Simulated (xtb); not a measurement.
xtb 6.7.1, GFN2-xTB: Ca(fmdH)2(NH3)2 ([NH3]->[Ca]12(<-[NH3])([NH]C=[NH]->1)[NH]C=[NH]->2), 21 atoms. The geometry is a generated start, not checked to be a minimum at this level.

| Property | Result |
|---|---|
| run flags | --grad |
| method | GFN2-xTB |
| --acc | 1 (default) |
| --etemp (K) | 300 (default) |
| basis functions | 54 |
| valence electrons | 52 |

```xyz
21

Ca    -0.0969     0.0738     0.0522
C     -1.6865     1.4090    -1.4545
N     -0.4236     1.7238    -1.4260
N     -2.1159     0.3311    -0.8589
H     -2.4014     2.0512    -2.0078
H     -0.2317     2.5776    -1.9381
H     -3.1221     0.2188    -0.9366
C     -0.0337    -0.2005     2.6081
N      0.2734     0.9443     2.0665
N     -0.2161    -1.2532     1.8632
H     -0.1198    -0.2827     3.7107
H      0.3745     1.6921     2.7473
H     -0.4442    -2.0781     2.4090
N      2.3705     0.2835    -0.3009
H      2.8165    -0.0223     0.5567
H      2.2237     1.2836    -0.2325
H      2.9846     0.0938    -1.0869
N      0.0732    -1.9926    -1.3493
H     -0.3536    -2.5281    -0.6019
H      0.7803    -2.5604    -1.8020
H     -0.6513    -1.7647    -2.0184
```

One run each on 1 thread. Values of broydamp tried: 0.02, 0.05, 0.1, 0.2, 0.4 (default), 0.6, 0.8, 1.

Problem. Which value of broydamp needs the fewest SCC iterations, and what happens away from it?

Solution. Fewest SCC iterations, within one of each other: 0.2 with 13, 0.4 (default) with 12, 0.6 with 13. The count rises to 23 at 0.02. All converge to one solution.

```json
[
 {"broydamp": "0.02", "SCC iterations": "23", "end": "same solution"},
 {"broydamp": "0.05", "SCC iterations": "19", "end": "same solution"},
 {"broydamp": "0.1", "SCC iterations": "17", "end": "same solution"},
 {"broydamp": "0.2", "SCC iterations": "13", "end": "same solution"},
 {"broydamp": "0.4 (default)", "SCC iterations": "12", "end": "same solution"},
 {"broydamp": "0.6", "SCC iterations": "13", "end": "same solution"},
 {"broydamp": "0.8", "SCC iterations": "15", "end": "same solution"},
 {"broydamp": "1", "SCC iterations": "15", "end": "same solution"}
]
```
